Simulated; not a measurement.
Start of a relaxation of Bi2(Te,Se)3 alloy cell Bi6Se8Te (tetradymite start):

```xyz
45
Lattice="12.6233 0.0000 0.0000 -6.3117 10.9321 0.0000 0.0000 -2.4294 9.6963" Properties=species:S:1:pos:R:3 pbc="T T T"
Bi     0.0000     2.4294     1.9393
Bi    -2.1039     6.0734     1.9393
Bi    -4.2078     9.7174     1.9393
Bi     4.2078     2.4294     1.9393
Bi     2.1039     6.0734     1.9393
Bi     0.0000     9.7174     1.9393
Bi     8.4156     2.4294     1.9393
Bi     6.3117     6.0734     1.9393
Bi     4.2078     9.7174     1.9393
Bi     0.0000     2.4294     7.7570
Bi    -2.1039     6.0734     7.7570
Bi     2.1039    -1.2147     7.7570
Bi     4.2078     2.4294     7.7570
Bi     2.1039     6.0734     7.7570
Bi     6.3117    -1.2147     7.7570
Bi     8.4156     2.4294     7.7570
Bi     6.3117     6.0734     7.7570
Bi    10.5194    -1.2147     7.7570
Se     6.3117     8.5028     9.6963
Se    10.5194     3.6440     0.0000
Se     8.4156     7.2881     0.0000
Se     4.2078     0.0000     0.0000
Se     2.1039     3.6440     0.0000
Se     0.0000     7.2881     0.0000
Se     8.4156     0.0000     0.0000
Se     6.3117     3.6440     0.0000
Te     4.2078     7.2881     0.0000
Se     0.0000     0.0000     6.1378
Se    -2.1039     3.6440     6.1378
Se    -4.2078     7.2881     6.1378
Se     4.2078     0.0000     6.1378
Se     2.1039     3.6440     6.1378
Se     0.0000     7.2881     6.1378
Se     8.4156     0.0000     6.1378
Se     6.3117     3.6440     6.1378
Te     4.2078     7.2881     6.1378
Se     0.0000     4.8587     3.5585
Se    -2.1039     8.5028     3.5585
Se     2.1039     1.2147     3.5585
Se     4.2078     4.8587     3.5585
Se     2.1039     8.5028     3.5585
Te     6.3117     1.2147     3.5585
Se     8.4156     4.8587     3.5585
Se     6.3117     8.5028     3.5585
Se    10.5194     1.2147     3.5585
```

Calculation: PBE+D3(BJ) (plane waves to 420 eV, PAW). Spin–orbit coupling is left out. Its k-point mesh 2×2×3, Fermi–Dirac width 0.01 eV.

Held fixed: nothing of the cell; free forces relaxed under 0.03 eV/Å.

Task: What does it relax into, and how much energy is released?

Result: The energy falls by 0.772 eV, and the end has space group P1.

```xyz
45
Lattice="12.5110 0.0007 -0.0009 -6.2549 10.8331 0.0011 -0.0008 -2.4068 9.5724" Properties=species:S:1:pos:R:3 pbc="T T T"
Bi     0.0009     2.4126     1.9301
Bi    -2.0802     6.0137     1.9374
Bi    -4.1577     9.6368     1.9124
Bi     4.1310     2.4195     1.8844
Bi     2.0299     5.9858     1.9751
Bi    -0.0103     9.5885     1.8816
Bi     8.3811     2.4317     1.9050
Bi     6.3056     5.9880     1.9781
Bi     4.1695     9.6906     1.9836
Bi    -0.0025     2.4094     7.6374
Bi    -2.0869     6.0182     7.6494
Bi     2.0721    -1.2106     7.6537
Bi     4.1631     2.3622     7.5926
Bi     1.9951     6.0197     7.5971
Bi     6.2538    -1.2096     7.6577
Bi     8.3479     2.4160     7.6724
Bi     6.3468     6.0352     7.6203
Bi    10.4376    -1.1646     7.6849
Se     6.2483     8.4205     9.5862
Se    10.4528     3.6483     0.0042
Se     8.3564     7.2097     0.0288
Se     4.1697     0.0021    -0.0150
Se     2.0662     3.6314    -0.0255
Se    -0.0128     7.1798    -0.0028
Se     8.3474    -0.0093    -0.0023
Se     6.2504     3.6182     0.0007
Te     4.1676     7.2300    -0.0031
Se    -0.0018    -0.0021     6.0833
Se    -2.1008     3.6177     6.0861
Se    -4.1107     7.2473     6.0452
Se     4.1530    -0.0673     6.0594
Se     2.0745     3.6012     6.0554
Se    -0.0654     7.2519     6.0421
Se     8.3560     0.0066     6.1107
Se     6.2794     3.6192     6.0879
Te     4.1754     7.2362     5.8719
Se    -0.0386     4.7807     3.5435
Se    -2.0829     8.4292     3.4789
Se     2.0814     1.2077     3.4827
Se     4.1605     4.7859     3.4869
Se     2.0531     8.4313     3.4874
Te     6.2529     1.1987     3.6775
Se     8.3888     4.7868     3.5317
Se     6.2874     8.4435     3.4932
Se    10.4353     1.2680     3.5306
```
